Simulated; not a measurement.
Results of r²SCAN (plane waves, PAW) for cubic perovskite KMgF₃.

From the output:

```
Crystal: 5 atoms, lattice volume = 65.601 Å³
Basis set: ecut = 560 eV, 1935 PW (Γ), exchange–correlation on 96×96×96 points (27 copies of the dense FFT grid, shifted against one another)
Bands: 25, of which v1, the nominal top of the filled ones, is band 20 counted from 1 (19 counted from 0)
Symmetry: 48 space group operations
Space group: Pm-3m (ITA 221), of the structure as read, at distance tolerance 4.0e-5 Å
k-points: 35 of 512
Functional: x = r2scan, c = r2scan; τ floored in thin density (d = 2e-4 eV/Å³)
SCF iter   1: F=—  HF=-5907.227968 eV  |F-HF|=—  |Δ(HF+E_count)|=         —  Δρ=8.08e-3  dr2=3.16e-2  dr2_τ=9.54e-2
SCF iter   2: F=—  HF=-5907.327330 eV  |F-HF|=—  |Δ(HF+E_count)|=   9.94e-2  Δρ=3.88e-3  dr2=4.32e-3  dr2_τ=7.37e-4
  ...
SCF iter   7: F=—  HF=-5907.326607 eV  |F-HF|=—  |Δ(HF+E_count)|=   6.85e-8  Δρ=1.60e-6  dr2=1.47e-9  dr2_τ=1.36e-10
SCF iter   8: F=-5907.326607 eV  HF=-5907.326607 eV  |F-HF|=1.64e-11  |Δ(HF+E_count)|=  8.10e-10  Δρ=3.31e-7  dr2=5.61e-11  dr2_τ=5.20e-12
SCF 1 converged in 8 iterations: F = -5907.326607 eV  dr2 = 5.61e-11
SCF converged after 8 iterations
Free energy (F): -5907.326607 eV
Internal energy: -5907.326607 eV  (E = F + TS)
E sigma→0 (E₀):  -5907.326607 eV
Fermi energy:    5.914634 eV
--- Forces (eV/Å), atoms counted from 1 ---
  atom   1  K     -0.00000000     0.00000000    -0.00000000
  atom   2  Mg     0.00000000     0.00000000     0.00000000
  atom   3  F      0.00000000    -0.00000000     0.00000000
  atom   4  F      0.00000000     0.00000000    -0.00000000
  atom   5  F     -0.00000000     0.00000000     0.00000000
--- Stress (GPa, compression-positive) ---
       -2.803327       0.000000       0.000000
        0.000000      -2.803327       0.000000
        0.000000       0.000000      -2.803327
  P = ⅓ Tr σ = -2.8033 GPa (-28.033 kbar)
```

**Question.** Write an input file that produces this run.

**Answer.** This is not unique; one that fits is 
Input:
```yaml
crystal:
  lattice:
    - [4.0330724575, 0.0, 0.0]
    - [0.0, 4.0330724575, 0.0]
    - [0.0, 0.0, 4.0330724575]
  atoms:
    - { symbol: K, position: [0.0, 0.0, 0.0] }
    - { symbol: Mg, position: [0.5, 0.5, 0.5] }
    - { symbol: F, position: [0.5, 0.0, 0.5] }
    - { symbol: F, position: [0.0, 0.5, 0.5] }
    - { symbol: F, position: [0.5, 0.5, 0.0] }
basis:
  ecutwfc: 560
  ecutrho_ratio: 4
  xc_grid: 3
kpoints:
  mp_grid: { grid: [8, 8, 8] }
hamiltonian:
  xc: r2scan
  dispersion: none
  pseudopotentials: { kind: paw }
scf:
  occupations: { method: fermi_dirac, width: 0.01 }
  convergence: { dr2_threshold: 0.0000000005 }
output:
  forces: true
  stress: true
  eigenvalues: true
```

The cell is one volume of an energy–volume scan, off the minimum.

The PAW data were made under PBE.

Note: this is a single point with the atoms on the ideal cubic sites. Nothing was relaxed, and distorted structures were not tried.

Computing time: very roughly 7 core-seconds.
